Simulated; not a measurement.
Base system: ZrS$_{2}$ in the CdI2 type structure (space group P-3m1, No. 164; layered, stacked along the Cartesian z axis).

```
ZrS2
1.0
    3.63482     0.00000     0.00000
   -1.81741     3.14785     0.00000
    0.00000     0.00000     5.71960
Zr S
1 2
Cartesian
  0.00000   0.00000   0.00000
  0.00000   2.09857   1.46044
  1.81741   1.04928   4.25916
```

Cartesian axes are those of the cell as printed.

Calculations: Kohn–Sham DFT with the PBE-D3(BJ) functional, run with PAW and 420 eV plane waves, no SOC.

Base values:

```
Item                                     Value
-----------------------------  ---------------
Band gap                               0.66 eV
Shortest interatomic distance          2.557 Å
Gap character                  indirect, Γ → L
```

It is then changed as follows: uniaxial strain ε_zz = +2.00 %, all other strain components held at zero; the atoms relax in the strained cell.

Q: What happens to the band gap?

A: The band gap increases by 0.11 eV (0.66 eV → 0.77 eV).

Q: What does the calculation give for the shortest interatomic distance after the change?

A: The shortest interatomic distance goes up by 0.002 Å (2.557 Å → 2.559 Å).

Q: Predict the new energy relative to the base.

A: The energy increases by 1.1 meV/atom.

Q: What happens to the gap character?

A: The gap character goes from indirect, Γ → L to indirect, K–Γ (87 % along) → L.

Whether these cells are dynamically stable was not tested.
